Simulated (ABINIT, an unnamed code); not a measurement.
An ABINIT input for a self-consistent single point of LaIn₅Ir (P4/mmm, 7 atoms in the cell) (DFT, LDA (PW92), plane waves, PAW (JTH v2.0 LDA PAW)):

```
# LaIn5Ir, JTH v2.0 LDA PAW
pp_dirpath "./"
pseudos "La.LDA_PW-JTH.xml, In.LDA_PW-JTH.xml, Ir.LDA_PW-JTH.xml"
acell 8.9688291601 8.9688291601 14.4993545487
rprim
         1.0000000000    0.0000000000    0.0000000000
         0.0000000000    1.0000000000    0.0000000000
         0.0000000000    0.0000000000    1.0000000000
natom 7
ntypat 3
znucl 57 49 77
typat 1 2 2 2 2 2 3
xred
         0.0000000000    0.0000000000    0.0000000000
         0.5000000000    0.0000000000    0.6928700000
         0.5000000000    0.0000000000    0.3071300000
         0.0000000000    0.5000000000    0.6928700000
         0.0000000000    0.5000000000    0.3071300000
         0.5000000000    0.5000000000    0.0000000000
         0.0000000000    0.0000000000    0.5000000000
ecut 26
pawecutdg 52
pawxcdev 0
ixc 7
occopt 3
tsmear 0.136 eV
nband 58
kptopt 1
ngkpt 5 5 3
nshiftk 1
shiftk 0 0 0
nstep 100
tolvrs 1.0e-12
prtwf 0
prtden 0
```

Q: Give the unnamed-code input for the same structure, mesh, smearing and functional.

A: One input that does it (others would too):

Unnamed-code input:
```yaml
# LaIn5Ir
crystal:
  lattice:
    - [4.74610000, 0.00000000, 0.00000000]
    - [0.00000000, 4.74610000, 0.00000000]
    - [0.00000000, 0.00000000, 7.67272800]
  atoms:
    - { symbol: La, position: [0.00000000, 0.00000000, 0.00000000] }
    - { symbol: In, position: [0.50000000, 0.00000000, 0.69287000] }
    - { symbol: In, position: [0.50000000, 0.00000000, 0.30713000] }
    - { symbol: In, position: [0.00000000, 0.50000000, 0.69287000] }
    - { symbol: In, position: [0.00000000, 0.50000000, 0.30713000] }
    - { symbol: In, position: [0.50000000, 0.50000000, 0.00000000] }
    - { symbol: Ir, position: [0.00000000, 0.00000000, 0.50000000] }
basis:
  ecutwfc: 420.0
kpoints:
  mp_grid: { grid: [5, 5, 3] }
hamiltonian:
  xc: lda
  pseudopotentials: { paw: { folder: ./paw }, kind: paw }
scf:
  occupations: { method: fermi_dirac, width: 0.136 }
output:
  forces: true
  eigenvalues: true
  stress: true
```

Basis settings and potentials, where a program has them, do not carry over. This input uses DFT, LDA (PW92), plane waves, PAW files made with PBE. LDA parametrisations can differ slightly between programs.

The starting cell comes from a database of computed structures (which also holds hypothetical and non-ambient phases and stackings), without a prior relaxation at this level. Its lattice was rescaled by a random factor within 2.5 % of one.
